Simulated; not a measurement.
For Sc₄Si₃ (model structure, started from the Al4C3 type, R-3m, No. 166, 7 atoms in the cell), PBEsol (PAW) gives:

* **lattice parameter a**: 4.470 Å
* **c axis length**: 27.572 Å
* **bulk modulus**: 39.0 GPa
* **cohesive energy**: 4.95 eV/atom

Task: What does r²SCAN (PAW) give for the same quantities?

Result: 
- lattice constant a: 4.597 Å (grows by 2.8 %)
- lattice parameter c: 28.802 Å (goes up by 4.5 %)
- bulk modulus: 16.4 GPa (shrinks by 58 %)
- cohesive energy: 4.58 eV/atom (falls by 0.37 eV/atom)

Changes are worked out from the printed values.

Unless a cell is named, each level is at its own relaxed cell (PBEsol 22.72, r²SCAN 25.10 Å³/atom).

The crystal itself was run without spin with PBEsol, r²SCAN; a magnetic state was not tried in these runs.

Caveats: the bulk modulus is −V dP/dV from two relaxed cells at ±2 % in volume (PBEsol, r²SCAN). The program's density-functional and Hartree–Fock values are scalar-relativistic unless marked +SOC, with PAW data made under PBE.

A model structure was made by putting elements into a prototype or built by hand; it is no filed structure, need not be a known phase, and can be a saddle point held by its symmetry.
